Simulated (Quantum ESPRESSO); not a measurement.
# Quantum ESPRESSO run on LaS2 (P4/nmm, 6 atoms in the cell): self-consistent single point

Computed with PBEsol, GBRV 1.5 ultrasoft (PBESOL) pseudopotentials (plane waves; Quantum ESPRESSO).

Input as run:

```fortran
&CONTROL
 calculation = 'scf'
 prefix = 'las2'
 outdir = './tmp'
 pseudo_dir = './'
 tprnfor = .true.
 tstress = .true.
/
&SYSTEM
 ibrav = 0
 nat = 6
 ntyp = 2
 ecutwfc = 40
 ecutrho = 200
 occupations = 'smearing'
 smearing = 'fd'
 degauss = 0.0073499
/
&ELECTRONS
 conv_thr = 1.0d-10
/
ATOMIC_SPECIES
La   138.9055  la_pbesol_v1.uspp.F.UPF
S     32.0600  s_pbesol_v1.4.uspp.F.UPF
ATOMIC_POSITIONS {crystal}
La    0.0000000000    0.5000000000    0.7242300000
La    0.5000000000    0.0000000000    0.2757700000
S     0.0000000000    0.5000000000    0.3639700000
S     0.5000000000    0.0000000000    0.6360300000
S     0.0000000000    0.0000000000    0.0000000000
S     0.5000000000    0.5000000000    0.0000000000
K_POINTS {automatic}
7 7 4  0 0 0
CELL_PARAMETERS {bohr}
   7.6464744071     0.0000000000     0.0000000000
   0.0000000000     7.6464744071     0.0000000000
   0.0000000000     0.0000000000    15.7181371923
```

Output (repeated stretches shortened):

```
     Message from routine setup:
     using ibrav=0 with symmetry is DISCOURAGED, use correct ibrav instead
     G-vector sticks info
     --------------------
     sticks:   dense  smooth     PW     G-vecs:    dense   smooth      PW
     Sum         941     749    221                43955    31427    5055

     bravais-lattice index     =            0
     lattice parameter (alat)  =       7.6465  a.u.
     unit-cell volume          =     919.0170 (a.u.)^3
     number of atoms/cell      =            6
     number of atomic types    =            2
     number of electrons       =        46.00
     number of Kohn-Sham states=           28
     kinetic-energy cutoff     =      40.0000  Ry
     charge density cutoff     =     200.0000  Ry
     scf convergence threshold =      1.0E-10
     mixing beta               =       0.7000
     number of iterations used =            8  plain     mixing
     Exchange-correlation= SLA  PW   PSX  PSC
                           (   1   4  10   8   0   0   0)

     crystal axes: (cart. coord. in units of alat)
               a(1) = (   1.000000   0.000000   0.000000 )
               a(2) = (   0.000000   1.000000   0.000000 )
               a(3) = (   0.000000   0.000000   2.055606 )

     reciprocal axes: (cart. coord. in units 2 pi/alat)
               b(1) = (  1.000000  0.000000  0.000000 )
               b(2) = (  0.000000  1.000000  0.000000 )
               b(3) = (  0.000000  0.000000  0.486475 )

     ./la_pbesol_v1.uspp.F.UPF
     Pseudo is Ultrasoft + core correction, Zval = 11.0
     Using radial grid of  995 points,  8 beta functions with:
     Q(r) pseudized with  8 coefficients,  rinner =    1.700   1.700   1.700
                                                       1.700   1.700   1.700
                                                       1.700

     ./s_pbesol_v1.4.uspp.F.UPF
     Pseudo is Ultrasoft + core correction, Zval =  6.0
     Using radial grid of  907 points,  6 beta functions with:
     Q(r) pseudized with  8 coefficients,  rinner =    1.300   1.300   1.300
                                                       1.300   1.300

     atomic species   valence    mass     pseudopotential
     La               11.00   138.90550     La( 1.00)
     S                 6.00    32.06000     S ( 1.00)

     16 Sym. Ops., with inversion, found ( 8 have fractional translation)

   Cartesian axes

     site n.     atom                  positions (alat units)
         1        La     tau(   1) = (   0.0000000   0.5000000   1.4887314  )
         2        La     tau(   2) = (   0.5000000   0.0000000   0.5668744  )
         3        S      tau(   3) = (   0.0000000   0.5000000   0.7481788  )
         4        S      tau(   4) = (   0.5000000   0.0000000   1.3074270  )
         5        S      tau(   5) = (   0.0000000   0.0000000   0.0000000  )
         6        S      tau(   6) = (   0.5000000   0.5000000   0.0000000  )

     number of k points=    30  Fermi-Dirac smearing, width (Ry)=  0.0073
                       cart. coord. in units 2pi/alat
        k(    1) = (   0.0000000   0.0000000   0.0000000), wk =   0.0102041
        k(    2) = (   0.0000000   0.0000000   0.1216186), wk =   0.0204082
        k(    3) = (   0.0000000   0.0000000  -0.2432373), wk =   0.0102041
   [... 27 lines left out ...]

     Dense  grid:    43955 G-vectors     FFT dimensions: (  36,  36,  72)

     Smooth grid:    31427 G-vectors     FFT dimensions: (  32,  32,  64)

     Initial potential from superposition of free atoms

     starting charge      45.9411, renormalised to      46.0000

     negative rho (up, down):  1.558E-01 0.000E+00

     Self-consistent Calculation

     iteration #  1     ecut=    40.00 Ry     beta= 0.70
     Davidson diagonalization with overlap
     ethr =  1.00E-02,  avg # of iterations =  2.0

     Threshold (ethr) on eigenvalues was too large:
     Diagonalizing with lowered threshold

     Davidson diagonalization with overlap
     ethr =  4.24E-04,  avg # of iterations =  2.4

     negative rho (up, down):  1.321E-01 0.000E+00

     total energy              =    -301.15133338 Ry
     estimated scf accuracy    <       0.18322636 Ry

     iteration #  2     ecut=    40.00 Ry     beta= 0.70
     Davidson diagonalization with overlap
     ethr =  3.98E-04,  avg # of iterations =  5.2

     negative rho (up, down):  1.259E-01 0.000E+00

     total energy              =    -301.02622588 Ry
     estimated scf accuracy    <       0.99915412 Ry

     iteration #  3     ecut=    40.00 Ry     beta= 0.70
     Davidson diagonalization with overlap
     ethr =  3.98E-04,  avg # of iterations =  4.1

     negative rho (up, down):  1.171E-01 0.000E+00

     total energy              =    -301.22674462 Ry
     estimated scf accuracy    <       0.06786360 Ry

   [... 11 blocks of this kind left out ...]

     iteration # 15     ecut=    40.00 Ry     beta= 0.70
     Davidson diagonalization with overlap
     ethr =  4.92E-12,  avg # of iterations =  5.1

     negative rho (up, down):  1.144E-01 0.000E+00

     total energy              =    -301.23635313 Ry
     estimated scf accuracy    <          1.0E-09 Ry

     iteration # 16     ecut=    40.00 Ry     beta= 0.70
     Davidson diagonalization with overlap
     ethr =  2.17E-12,  avg # of iterations =  3.8

     negative rho (up, down):  1.144E-01 0.000E+00

     End of self-consistent calculation

          k = 0.0000 0.0000 0.0000 (  3943 PWs)   bands (ev):

   -22.6065 -22.5922  -6.9473  -6.2916  -6.1843  -6.1843  -6.1375  -6.1375
    -4.0051  -2.1541  -2.0422  -1.0586   5.4122   5.4274   5.4274   6.2851
     7.2056   7.4440   7.4440   8.2856   8.2856   9.0946   9.7600  10.3762
    10.3762  11.4926  11.8700  12.2109

          k = 0.0000 0.0000 0.1216 (  3936 PWs)   bands (ev):

   -22.6052 -22.5935  -6.8775  -6.4108  -6.1793  -6.1793  -6.1426  -6.1426
    -3.8596  -2.2527  -2.0704  -1.0586   5.4377   5.4377   5.4873   6.4796
     7.1797   7.4062   7.4062   8.3159   8.3159   8.6072   9.9683  10.3852
    10.3852  11.2027  12.0207  12.2011

   [... 28 blocks of this kind left out ...]

     the Fermi energy is     9.5929 ev

!    total energy              =    -301.23635313 Ry
     estimated scf accuracy    <          1.0E-11 Ry
     smearing contrib. (-TS)   =      -0.00247264 Ry
     internal energy E=F+TS    =    -301.23388050 Ry

     The total energy is F=E-TS. E is the sum of the following terms:
     one-electron contribution =       7.95298709 Ry
     hartree contribution      =      19.76914193 Ry
     xc contribution           =    -131.29777545 Ry
     ewald contribution        =    -197.65823406 Ry

     convergence has been achieved in  16 iterations

     negative rho (up, down):  1.144E-01 0.000E+00

     Forces acting on atoms (cartesian axes, Ry/au):

     atom    1 type  1   force =     0.00000000    0.00000000    0.00210616
     atom    2 type  1   force =     0.00000000    0.00000000   -0.00210616
     atom    3 type  2   force =     0.00000000    0.00000000    0.00064562
     atom    4 type  2   force =     0.00000000    0.00000000   -0.00064562
     atom    5 type  2   force =     0.00000000    0.00000000    0.00000000
     atom    6 type  2   force =     0.00000000    0.00000000    0.00000000

     Total force =     0.003115     Total SCF correction =     0.000004

     negative rho (up, down):  1.144E-01 0.000E+00
          total   stress  (Ry/bohr**3)                   (kbar)     P=      -34.66
  -0.00023938   0.00000000   0.00000000          -35.21        0.00        0.00
   0.00000000  -0.00023938   0.00000000            0.00      -35.21        0.00
   0.00000000   0.00000000  -0.00022805            0.00        0.00      -33.55

   JOB DONE.
```

The run converged in 16 iterations.

The starting cell comes from a database of computed structures (which also holds hypothetical and non-ambient phases and stackings), without a prior relaxation at this level. With a pressure of about -3 GPa the cell is away from its equilibrium volume at this level.

Cost on one core of a shared machine: roughly 2 min.
